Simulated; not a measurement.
A structure of (Ru,Co) alloy cell Co3Ru (hexagonal close-packed start) (started ferromagnetic) off equilibrium:

```
CELL_PARAMETERS angstrom
      0.00688    -4.42912    -4.10786
     -0.01207     4.42948    -4.10825
      5.11847    -0.01113     4.11127
ATOMIC_POSITIONS crystal
  Co 0.57765 0.40941 0.25316
  Co 0.19992 0.54376 0.00107
  Co 0.71725 0.05275 0.00734
  Ru 0.33591 0.16593 0.75833
  Co 0.46354 0.79066 0.49470
  Co 0.95163 0.28854 0.49972
  Co 0.08567 0.91954 0.24393
  Co 0.83859 0.66971 0.75397
  Co 0.54418 0.20829 0.50087
  Co 0.16611 0.32556 0.24074
  Ru 0.66197 0.83421 0.24651
  Co 0.28662 0.96322 0.00646
  Ru 0.42254 0.58728 0.74626
  Co 0.91375 0.08952 0.75995
  Ru 0.03531 0.69870 0.48930
  Co 0.79938 0.45293 0.99766
```
Starting moments (μB, in the order of the record's atoms Co Co Co Ru Co Co Co Co Co Co Ru Co Ru Co Ru Co): 1.7 1.7 1.7 0.0 1.7 1.7 1.7 1.7 1.7 1.7 0.0 1.7 0.0 1.7 0.0 1.7.

Calculation: r2SCAN (plane waves to 500 eV, PAW). Spin–orbit coupling is left out. Its k-point mesh 6×6×6, Fermi–Dirac width 0.05 eV.

### Question
What forces act on the atoms (eV/Å, in the order given), and what is the pressure?

### Answer
```tsv
atom	Fx	Fy	Fz
Co1	0.226	0.052	0.098
Co2	0.080	0.132	0.244
Co3	0.017	-0.121	0.015
Ru4	-0.249	0.090	-0.239
Co5	0.018	-0.026	0.045
Co6	0.120	-0.060	-0.145
Co7	-0.014	-0.039	-0.166
Co8	-0.042	0.007	0.026
Co9	0.023	0.037	-0.109
Co10	-0.094	-0.109	-0.027
Ru11	-0.143	-0.397	-0.157
Co12	-0.037	0.058	0.080
Ru13	0.117	0.349	0.556
Co14	-0.035	0.021	0.148
Ru15	0.193	0.033	-0.245
Co16	-0.181	-0.026	-0.122
```

Pressure: -2.09 GPa.
